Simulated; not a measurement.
The reference is Cs$_{2}$SnI$_{6}$ (space group Fm-3m, No. 225; a = 12.0331 Å). Axes: x, y, z lie along the cube axes.

Level of theory: PBE, without spin-orbit coupling.

Base values:

The electron mass is 0.25 mₑ (at Γ).

One thing is altered: uniaxial stress, 8 GPa compression along z, with the cell and atoms free to relax against it.

Q: What does the calculation give for the electron mass, energy relative to the base, valley order and strain response after the change?

A: The electron mass becomes 0.15 mₑ along z, 0.74 mₑ across (at X) (base: 0.25 mₑ (at Γ)); the energy grows by 171 meV/atom; the valley order (the lowest conduction-band minima on the path, energy above the VBM, named in the base's zone) amounts to X along [001] 0.28 eV; Γ 0.43 eV; X along [100] 0.47 eV; the strain response (xx, yy, zz) is (+15.35, +15.35, −32.24) %.

Spin-orbit coupling, missing from the scalar runs, can matter with I. The levels and masses belong to the bands next to the band gap. Effective masses come from finite differences of ±0.01 Å⁻¹. Beyond what the load breaks, stability against distortions was not tested. Under uniaxial stress, 8 GPa compression along z atoms moved by over 0.3 Å (layers or molecules slid or turned), so the response is not a plain elastic one. Under uniaxial stress, 8 GPa compression along z the cell changed shape so far that it is another structure.
